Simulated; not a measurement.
Mg2Si under load (space group I4/mmm), r2SCAN with spin-orbit coupling, rigid bands. Condition of this run: biaxial stress xx = yy = -2 GPa (compression positive) (the target of the relaxation). Band gap 0.35 eV, N_c = 4.99e18 cm⁻³ and N_v = 1.31e19 cm⁻³ at 300 K, conductivity masses along x (a = (0.00, 3.22, 3.15) Å; b = (3.22, 0.00, 3.15) Å; c = (3.22, 3.22, 0.00) Å) of 0.260 mₑ (electrons) and 0.423 mₑ (holes). Take k_BT = 0.02585 eV.

Problem. Find the intrinsic carrier density and the intrinsic Fermi level.

Solution. n_i = √(N_c N_v) exp(−E_g/2k_BT) = 8.09e18 × exp(−6.77) = 9.3e15 cm⁻³. The level lies (k_BT/2) ln(N_v/N_c) = 12 meV from mid-gap (positive towards the conduction band). Each 0.1 eV added to the gap lowers n_i by a factor of 6.9.

Problem. What built-in voltage has an abrupt junction with N_A = 1e17 and N_D = 1e17 cm⁻³, all dopants ionised?

Solution. V_bi = E_g/e − (k_BT/e) ln(N_c N_v/(N_A N_D)) = 0.35 − 0.02585 × 8.79 = 0.12 V, for the computed gap.

Problem. What thermal injection velocity √(2k_BT/πm) limits a ballistic channel along the direction named?

Solution. 1.06e7 cm/s for electrons and 8.27e6 cm/s for holes, a ratio of √(m_h/m_e) = 1.28, for dilute carriers.

Rigid bands with the computed gap; masses take one relaxation time for all states.
